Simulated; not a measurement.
Start of a relaxation of (Si)4/(Ge)2 zinc blende (111) superlattice on Si:

```xyz
12
Lattice="3.8679 0.0000 0.0000 -1.9339 3.3497 0.0000 0.0000 0.0000 19.5179" Properties=species:S:1:pos:R:3 pbc="T T T"
Si     0.0000     0.0000     0.0000
Si     0.0000     0.0000     2.3686
Si     0.0000     2.2331     3.1581
Si     0.0000     2.2331     5.5267
Si     1.9339     1.1166     6.3162
Si     1.9339     1.1166     8.6848
Si     0.0000     0.0000     9.4743
Si     0.0000     0.0000    11.8429
Ge     0.0000     2.2331    12.6680
Ge     0.0000     2.2331    15.2501
Ge     1.9339     1.1166    16.1107
Ge     1.9339     1.1166    18.6928
```

The numbers are results of PBE (plane waves to 420 eV, PAW), not measurements. Spin–orbit coupling is left out. Its k-point mesh 9×9×2, Fermi–Dirac width 0.01 eV.

Held fixed: cell quantities a, b, angles; free forces relaxed under 0.02 eV/Å.

### Question
What does it relax into, and how much energy is released?

### Answer
The energy falls by 0.065 eV, and the end has space group P-3m1, which the start had and the run cannot lower.

```xyz
12
Lattice="3.8679 0.0000 0.0000 -1.9339 3.3497 0.0000 0.0000 0.0000 19.3778" Properties=species:S:1:pos:R:3 pbc="T T T"
Si     0.0000     0.0000    -0.0383
Si     0.0000     0.0000     2.3265
Si     0.0000     2.2331     3.1153
Si     0.0000     2.2331     5.4844
Si     1.9339     1.1166     6.2735
Si     1.9339     1.1166     8.6426
Si     0.0000     0.0000     9.4314
Si     0.0000     0.0000    11.7962
Ge     0.0000     2.2331    12.6366
Ge     0.0000     2.2331    15.1151
Ge     1.9339     1.1166    16.0206
Ge     1.9339     1.1166    18.4992
```
